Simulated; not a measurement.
System: F vacancy in ScF3 (charge state +1). The host was started from an R-3c structure but relaxed to an essentially cubic, untilted ReO3-type one, given here in hexagonal axes. Calculation: PBE, PAW (plane waves to 420 eV).

96-site cell at the relaxed PBE lattice, the Γ point alone, smearing 0.01 eV, spin-restricted, no finite-size correction. No zero-point or tunnelling terms. The charge state is imposed; whether it is stable for some Fermi level was not computed. Forms of the defect that were not tried may lie lower.

Image 2 of the converged band (one F atom jumps into the vacancy from a nearby F site), 0.32 eV above the start, with the true forces in eV/Å:

```xyz
95
Lattice="11.492 0.000 0.000 -5.746 9.952 0.000 0.000 0.000 14.075" Properties=species:S:1:pos:R:3:forces:R:3 pbc="T T T"
Sc    -0.130     3.326     2.215   -0.0130    0.0193   -0.0218
Sc    -2.846     8.289     2.386    0.0279    0.0014    0.0323
Sc     5.695     3.337     2.325    0.0036   -0.0070   -0.0045
Sc     2.866     8.246     2.326   -0.0068    0.0024    0.0089
Sc     0.035    -0.047     0.023    0.0088    0.0051    0.0179
Sc    -2.931     5.037    -0.015   -0.0308    0.0137   -0.0270
Sc     5.744    -0.001     0.008   -0.0008   -0.0031    0.0062
Sc     2.843     4.962    -0.054    0.0053   -0.0052   -0.0044
F     -1.383     7.342     3.510   -0.0124   -0.0098   -0.0215
F      7.058     2.440     3.542    0.0064    0.0007    0.0001
F      4.303     7.442     3.516    0.0008   -0.0020   -0.0015
F     -1.476     4.352     1.273    0.0046   -0.0189   -0.0102
F     -4.279     9.077     1.196    0.0010    0.0065    0.0066
F      4.280     4.157     1.142   -0.0055    0.0019    0.0025
F      1.427     9.100     1.183    0.0050    0.0046   -0.0068
F      2.832     0.074     3.538    0.0035   -0.0257   -0.0087
F      0.539     4.268     3.758   -0.2101    0.4070    0.0252
F      8.525    -0.078     3.545    0.0063    0.0117   -0.0008
F      5.720     4.970     3.528   -0.0041   -0.0088   -0.0032
F      0.183     1.563     1.337   -0.0052    0.0503    0.0315
F     -2.911     6.681     1.173    0.0010   -0.0200   -0.0106
F      5.705     1.668     1.181    0.0063    0.0063    0.0023
F      2.856     6.613     1.130    0.0041   -0.0072   -0.0027
F     -1.533     2.411     3.371    0.0388    0.0086    0.0144
F     -4.273     7.476     3.568    0.0008   -0.0033   -0.0031
F      4.109     2.554     3.455   -0.0159    0.0045    0.0060
F      1.421     7.283     3.455    0.0196    0.0086   -0.0036
F      1.376     4.086     1.099    0.0059   -0.0155    0.0391
F     -1.410     9.137     1.246   -0.0019   -0.0054   -0.0058
F      7.161     4.163     1.192   -0.0015   -0.0070    0.0003
F      4.317     9.111     1.197   -0.0014    0.0091    0.0041
Sc    -0.032     0.027     7.010   -0.0032   -0.0098    0.0029
Sc    -2.870     4.937     7.014   -0.0041    0.0075    0.0002
Sc     5.817    -0.027     7.122    0.0134   -0.0443   -0.0168
Sc     2.913     4.989     7.101   -0.0016   -0.0015   -0.0053
Sc     3.008     1.614     4.834    0.0320   -0.0303    0.0122
Sc     0.059     6.615     4.763    0.0061   -0.1037   -0.0632
Sc     8.565     1.629     4.650   -0.0106   -0.0138    0.0117
Sc     5.746     6.635     4.701    0.0048    0.0076    0.0076
F     -1.425     4.134     8.185    0.0019   -0.0041    0.0023
F     -4.275     9.162     8.112    0.0078    0.0045   -0.0036
F      4.344     4.128     8.231    0.0061   -0.0206   -0.0053
F      1.481     9.118     8.242    0.0145   -0.0193    0.0023
F      4.359     0.797     5.917    0.0194   -0.0170    0.0082
F      1.471     5.843     5.937    0.0152    0.0092    0.0256
F     10.022     0.832     5.822    0.0062    0.0058   -0.0018
F      7.191     5.795     5.857   -0.0055   -0.0043    0.0030
F      0.002     1.671     8.188    0.0041    0.0010   -0.0072
F     -2.843     6.636     8.137   -0.0067    0.0005    0.0113
F      5.776     1.640     8.241    0.0083   -0.0321   -0.0112
F      2.901     6.644     8.257    0.0185   -0.0106    0.0111
F      2.884     3.318     5.870   -0.0220   -0.0060   -0.0299
F      0.011     8.267     5.863    0.0136   -0.0571   -0.0259
F      8.591     3.293     5.812    0.0046   -0.0075   -0.0059
F      5.745     8.322     5.841   -0.0022   -0.0029    0.0038
F      1.463     4.145     8.231   -0.0036   -0.0104    0.0049
F     -1.416     9.110     8.200    0.0027   -0.0117    0.0058
F      7.209     4.117     8.212    0.0001   -0.0006   -0.0018
F      4.316     9.150     8.212    0.0131    0.0014   -0.0058
F      1.343     0.960     5.722    0.0004    0.0133   -0.0123
F     -1.400     5.676     5.762   -0.0047   -0.0034    0.0196
F      7.164     0.808     5.876    0.0124   -0.0085   -0.0016
F      4.326     5.814     5.903    0.0082   -0.0052   -0.0078
Sc     2.873     1.629    11.713   -0.0042   -0.0137   -0.0035
Sc    -0.028     6.653    11.711   -0.0065    0.0062   -0.0070
Sc     8.652     1.671    11.786   -0.0004   -0.0096   -0.0087
Sc     5.735     6.635    11.714   -0.0110   -0.0003    0.0120
Sc     0.001     3.320     9.390    0.0035    0.0021   -0.0018
Sc    -2.896     8.282     9.341   -0.0026   -0.0062   -0.0074
Sc     5.781     3.307     9.422    0.0014   -0.0126   -0.0051
Sc     2.905     8.310     9.432    0.0025   -0.0109    0.0019
F      4.302     0.802    12.901   -0.0005    0.0016    0.0003
F      1.400     5.797    12.876   -0.0002   -0.0095    0.0129
F     10.094     0.885    13.002   -0.0001    0.0071    0.0066
F      7.148     5.813    12.900    0.0036   -0.0009   -0.0056
F      1.435     2.473    10.551    0.0016   -0.0013    0.0035
F     -1.462     7.466    10.526    0.0031   -0.0047    0.0077
F      7.212     2.504    10.614    0.0070   -0.0073    0.0026
F      4.325     7.479    10.565   -0.0041   -0.0001    0.0018
F      2.859     3.292    12.880    0.0034    0.0160    0.0030
F     -0.024     8.297    12.907    0.0008   -0.0055    0.0012
F      8.666     3.325    12.986   -0.0058    0.0035   -0.0012
F      5.739     8.278    12.916    0.0061    0.0074    0.0006
F      2.857    -0.012    10.514   -0.0031    0.0038    0.0086
F     -0.017     4.993    10.538    0.0031   -0.0013    0.0035
F      8.663     0.010    10.613    0.0025    0.0000    0.0024
F      5.768     4.979    10.555   -0.0101   -0.0117   -0.0090
F      1.443     0.794    12.910    0.0053    0.0127    0.0024
F     -1.475     5.829    12.898    0.0009   -0.0036   -0.0006
F      7.204     0.839    12.946    0.0001   -0.0017   -0.0030
F      4.280     5.791    12.855    0.0073    0.0035   -0.0009
F     -1.424     2.498    10.587    0.0006   -0.0043    0.0023
F     -4.334     7.462    10.512    0.0057    0.0043   -0.0084
F      4.330     2.470    10.565   -0.0009   -0.0074   -0.0020
F      1.432     7.498    10.568    0.0014   -0.0042    0.0024
```
